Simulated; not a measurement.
A run: TaN with a change (isotropic strain −2.67 %); plane-wave PAW DFT at the PBE level (420 eV), no SOC, earlier PAW set.

Input:

Input:
```yaml
crystal:
  lattice:
    - [2.8713046692, 0, 0]
    - [-1.4356523346, 2.4866227855, 0]
    - [0, 0, 2.820355896]
  atoms:
    - { symbol: Ta, position: [0, 0, 0.5] }
    - { symbol: N, position: [0.6666666667, 0.3333333333, 0] }
basis: { ecutwfc: 420, ecutrho_ratio: 4, xc_grid: 2, fft_grid_basis: typed }
kpoints: { mp_grid: { grid: [13, 13, 11] } }
hamiltonian:
  xc: pbe
  dispersion: none
  pseudopotentials: { paw: { folder: ./paw }, kind: paw }
scf: { occupations: { method: fermi_dirac, width: 0.05 }, convergence: { dr2_threshold: 0.0000000002 } }
relax: { f_tol: 0.005, max_steps: 50 }
output: { forces: true, stress: true }
checkpoint: { write: state.ck, write_every: 1000 }
```

Output (explanatory and most iteration lines left out):

```
Relaxation: its limit of steps is 50 (relax.max_steps)
Pseudopotential: Ta, paw, valence charge 13
Pseudopotential: N, paw, valence charge 5
Crystal: 2 atoms, lattice volume = 20.137 Å³
Basis set: ecut = 420 eV, 405 PW (Γ), exchange–correlation on 40×40×40 points (8 copies of the dense FFT grid, shifted against one another)
Bands: 13, of which v1, the nominal top of the filled ones, is band 9 counted from 1 (8 counted from 0)
Symmetry: 12 space group operations
Space group: P-6m2 (ITA 187), of the structure as read, at distance tolerance 2.7e-5 Å
k-points: 126 of 1859 (time reversal used)
Functional: x = pbe(κ = 0.804, μ = 0.2195149727645171), c = pbe(β = 0.06672455060314922)
SCF iter   1: F=—  HF=-10319.391282 eV  |F-HF|=—  |Δ(HF+E_count)|=         —  Δρ=5.61e-2  dr2=4.37e-1  ethr=3.10e-3  ⟨swp⟩=5.7  Hψ=7992  notcnv=0
SCF iter   2: F=—  HF=-10319.372840 eV  |F-HF|=—  |Δ(HF+E_count)|=   1.84e-2  Δρ=3.57e-2  dr2=1.85e-1  ethr=2.43e-3  ⟨swp⟩=1.0  Hψ=2649  notcnv=0
SCF 1 converged in 8 iterations: F = -10319.356700 eV  dr2 = 8.41e-12
relax step   1: F+E_penalty+E_count = -10319.35669959 eV  Δ(F+E_penalty+E_count) = +0.000e0 eV  max|allowed force component| = 5.551e-17 eV/Å  Δτ_max = 0.0000 Å  (8 SCF iters, accepted)
SCF converged after 8 iterations
Free energy (F): -10319.356700 eV
Internal energy: -10319.356151 eV  (E = F + TS)
E sigma→0 (E₀):  -10319.356425 eV
Entropy (-TS):   -0.000549 eV (-0.274 meV/atom)
Fermi energy:    21.704762 eV
--- Forces (eV/Å), atoms counted from 1 ---
  atom   1  Ta     0.00000000     0.00000000     0.00000000
  atom   2  N      0.00000000     0.00000000     0.00000000
--- Stress (GPa, compression-positive) ---
       31.502754       0.000000       0.000000
        0.000000      31.502754       0.000000
        0.000000       0.000000      35.172930
  P = ⅓ Tr σ = 32.7261 GPa (327.261 kbar)
--- Relaxed structure (1 steps of the walk, 1 accepted, 0 SCFs on fresh bases) ---
  atoms:
    - { symbol: Ta, position: [-3.700743415524895e-17, 0.0, 0.49999999999999994] }
    - { symbol: N, position: [0.6666666666666667, 0.33333333333333337, 0.0] }
```

The mesh was chosen for an insulator and is coarse for the gapless case. With Ta present, leaving out spin-orbit coupling can change the band edges. Whether these cells are dynamically stable was not tested. The final runs are not spin-polarised. The cell was made from TaN (space group P-6m2, No. 187) by this change: isotropic strain −2.67 %. This is not the structure that TaN has at room temperature and ambient pressure.
